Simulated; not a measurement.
**Ti3Al: H interstitial (started 1.74 Å from the nearest host atom), off-centre start on a twofold axis**

Start from a 16-atom supercell of Ti₃Al (space group P6_3/mmc, No. 194; a = 5.756 Å, c = 4.655 Å) at its relaxed geometry.

It is then changed as follows: one H atom is added in an open site, starting 1.74 Å from the nearest host atom, atoms relaxed at fixed cell.

The values are results of PBE, PAW, 420 eV (scalar-relativistic without spin-orbit coupling), not measurements. Settings: 7×7×7 k-points, 0.05 eV Fermi–Dirac smearing.

The pressure goes from zero to 0.5 GPa and the final site of the added atom amounts to 6 Ti at 2.07 Å (octahedral).

In so small a cell the defect repeats every few ångströms: this is an ordered compound, not a dilute defect. The H atom started off the centre of the octahedron, on a twofold axis, and relaxed to the centre (space group C2 to C2/m). Displacements that break the twofold axis were not tried. All final runs are without spin polarisation. The defect cell is not spin-polarised.
